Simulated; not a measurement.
Start of a relaxation of (Bi,La)2O2Se alloy cell BiLaO2Se (Bi2O2Se type start), prepared with a machine-learned potential:

```yaml
crystal:
  lattice:
    - [1.99759, -1.99297, -6.34344]
    - [0.00000, -7.97189, 0.00000]
    - [-7.97784, 0.00000, 0.00401]
  atoms:
    - { symbol: Bi, position: [0.30237, 0.67441, 0.32280] }
    - { symbol: La, position: [0.29998, 0.67501, 0.82585] }
    - { symbol: Bi, position: [0.30237, 0.17441, 0.32280] }
    - { symbol: La, position: [0.29998, 0.17500, 0.82585] }
    - { symbol: Bi, position: [0.69763, 0.82559, 0.17720] }
    - { symbol: La, position: [0.70002, 0.82500, 0.67414] }
    - { symbol: Bi, position: [0.69763, 0.32559, 0.17720] }
    - { symbol: La, position: [0.70002, 0.32499, 0.67414] }
    - { symbol: Se, position: [0.99800, 0.50050, 0.51456] }
    - { symbol: Se, position: [0.00200, 0.49950, 0.98544] }
    - { symbol: Se, position: [0.99800, 0.00050, 0.51456] }
    - { symbol: Se, position: [0.00200, 0.99950, 0.98544] }
    - { symbol: O, position: [0.50658, 0.62336, 0.13315] }
    - { symbol: O, position: [0.49466, 0.62634, 0.61779] }
    - { symbol: O, position: [0.50658, 0.12336, 0.13315] }
    - { symbol: O, position: [0.49466, 0.12633, 0.61779] }
    - { symbol: O, position: [0.49342, 0.37664, 0.36685] }
    - { symbol: O, position: [0.50534, 0.37366, 0.88221] }
    - { symbol: O, position: [0.49342, 0.87664, 0.36685] }
    - { symbol: O, position: [0.50534, 0.87367, 0.88221] }
```

Method: PBE (plane waves to 420 eV, PAW). No spin–orbit coupling. Its k-point mesh 4×3×3, Fermi–Dirac width 0.01 eV.

Held fixed: nothing of the cell; free forces relaxed under 0.03 eV/Å.

**Question.** What does it relax into, and how much energy is released?

**Answer.** The energy falls by 0.028 eV, and the end has space group C2/m, which the start had and the run cannot lower.

```yaml
crystal:
  lattice:
    - [1.99378, -1.99376, -6.33212]
    - [0.00003, -7.97504, 0.00001]
    - [-7.94997, 0.00003, 0.00798]
  atoms:
    - { symbol: Bi, position: [0.30254, 0.67436, 0.32256] }
    - { symbol: La, position: [0.29933, 0.67517, 0.82545] }
    - { symbol: Bi, position: [0.30254, 0.17436, 0.32256] }
    - { symbol: La, position: [0.29933, 0.17517, 0.82545] }
    - { symbol: Bi, position: [0.69746, 0.82564, 0.17744] }
    - { symbol: La, position: [0.70067, 0.82483, 0.67455] }
    - { symbol: Bi, position: [0.69746, 0.32564, 0.17744] }
    - { symbol: La, position: [0.70067, 0.32483, 0.67455] }
    - { symbol: Se, position: [0.99930, 0.50018, 0.51153] }
    - { symbol: Se, position: [0.00070, 0.49982, 0.98847] }
    - { symbol: Se, position: [0.99930, 0.00018, 0.51153] }
    - { symbol: Se, position: [0.00070, 0.99982, 0.98847] }
    - { symbol: O, position: [0.50883, 0.62279, 0.13598] }
    - { symbol: O, position: [0.49378, 0.62655, 0.61600] }
    - { symbol: O, position: [0.50883, 0.12279, 0.13598] }
    - { symbol: O, position: [0.49378, 0.12655, 0.61600] }
    - { symbol: O, position: [0.49117, 0.37721, 0.36402] }
    - { symbol: O, position: [0.50622, 0.37345, 0.88400] }
    - { symbol: O, position: [0.49117, 0.87721, 0.36402] }
    - { symbol: O, position: [0.50622, 0.87345, 0.88400] }
```
